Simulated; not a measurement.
An input for Ru-slab alone, frozen as in the stack:

Input:
```yaml
crystal:
  lattice:
    - [2.667518936, 0.0, 0.0]
    - [-1.333759468, 2.310139164, 0.0]
    - [0.0, 0.0, 33.219]
  atoms:
    - { symbol: Ru, position: [0.333333333, 0.666666667, 0.272257609] }
    - { symbol: Ru, position: [0.666666667, 0.333333333, 0.335109607] }
    - { symbol: Ru, position: [0.333333333, 0.666666667, 0.399526606] }
    - { symbol: Ru, position: [0.666666667, 0.333333333, 0.464302923] }
  symmetry: { detect: true }
basis:
  ecutwfc: 420
  ecutrho_ratio: 4
  xc_grid: 2
kpoints:
  mp_grid: { grid: [18, 18, 1] }
hamiltonian:
  xc: pbe
  dispersion: d3bj
  pseudopotentials: { kind: paw }
scf:
  n_extra_bands: 17
  occupations: { method: fermi_dirac, width: 0.05 }
output:
  forces: true
  eigenvalues: true
efield:
  axis: 3
  dipole_correction: true
```

These are PBE+D3(BJ) (plane waves to 420 eV, PAW) values and carry that method's errors. No spin–orbit coupling; the runs are not spin-polarised. Its k-point mesh 18×18×1, Fermi–Dirac width 0.05 eV. A dipole correction is on.

**Question.** Write the closing report of this run, without the band table and long remarks, to eight decimals at most.

**Answer.** 
```
SCF converged after 8 iterations
Free energy (F): -23514.544017 eV
Harris-Foulkes:  -23514.544017 eV  (|F-HF|=4.29e-8)
Internal energy: -23514.509330 eV  (E = F + TS)
E sigma→0 (E₀):  -23514.526673 eV
Entropy (-TS):   -0.034687 eV (-8.672 meV/atom)
Fermi energy:    2.536786 eV
Dipole field:    D = -0.001064 V/Å  (p = -0.001203 e·Å, saw-weighted, corrected)
Work function:   Φ+ = 5.1262 eV   Φ− = 5.0908 eV
Levels:          The Fermi level and band energies are counted from a zero that moves with the ramp; work functions are not
--- Per-component energies (eV) ---
  E_band       = -1549.999985
  E_kinetic    = 2057.260461
  E_local      = -191664.662478  (includes V_loc(G=0)·N_el)
  E_nonlocal   = 1374.354895
  E_hartree    = 94262.933921
  E_xc         = -760.694612
  E_vxc        = -954.773392  (∫ρ·V_xc dr)
  E_paw        = -13843.780979  (= ΣΔE_a)
  E_vpaw       = -888.042975  (= ΣTr[D̂ρ^β])
  E_aug_tail   = -0.000795  (compensation charges beyond the density's cutoff)
  E_efield     = 0.000001  (sawtooth field / dipole correction)
  E_vefield    = -0.001086  (∫n·V_field dr)
  E_ewald      = 85061.961892
  E_disp       = -1.881637  (pairwise vdW)
  E_smearing   = -0.034687  (= −TS)
  E_closure    = 0.000000  (closes the sum)
  Σ components = -23514.544017   (vs F -23514.544017, Δ=0.00e0)
--- Forces (eV/Å), atoms counted from 1 ---
  atom   1  Ru    0.00000000    0.00000000    -0.04345007
  atom   2  Ru    0.00000000     0.00000000     0.02339429
  atom   3  Ru    0.00000000    0.00000000     0.53699392
  atom   4  Ru     0.00000000     0.00000000    -0.51696212
  max |Σ_I F_I| component: 2.40e-5 eV/Å
```

Cost: about 29 core-seconds (a rough figure).
